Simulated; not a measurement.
Pressure series in CoAs

Consider CoAs (space group Pnma, No. 62; a = 5.238 Å, b = 3.428 Å, c = 5.725 Å; non-magnetic; a cell from a computed database, its experimental status unchecked).

Cell and atoms are relaxed at each pressure.

Level of theory: PBEsol, spin-orbit coupling left out.

Two rows of this table had their results exchanged by mistake.

```csv
pressure,volume per atom (Å³),shortest distance (Å),band gap
pressure −2 GPa,13.00,2.284,zero
pressure −1 GPa,12.92,2.281,zero
pressure 0.3 GPa,12.82,2.277,zero
pressure 0.7 GPa,12.64,2.270,zero
pressure 1.5 GPa,12.74,2.274,zero
pressure 3 GPa,12.80,2.276,zero
pressure 5 GPa,12.51,2.265,zero
pressure 7.5 GPa,12.36,2.259,zero
pressure 10 GPa,12.22,2.253,zero
```

Task: Which two?

Result: The rows for pressure 0.7 GPa and pressure 3 GPa: the volume has to fall steadily with pressure, so 12.80 Å³ belongs to pressure 0.7 GPa and 12.64 Å³ to pressure 3 GPa.

Load acts through the strain it causes; cell and atoms are relaxed under it. Stability against distortions was not tested. No other phases were tried under pressure. Starting moments died away, wholly or in part, for the base; another magnetic solution may exist. The final runs are not spin-polarised.
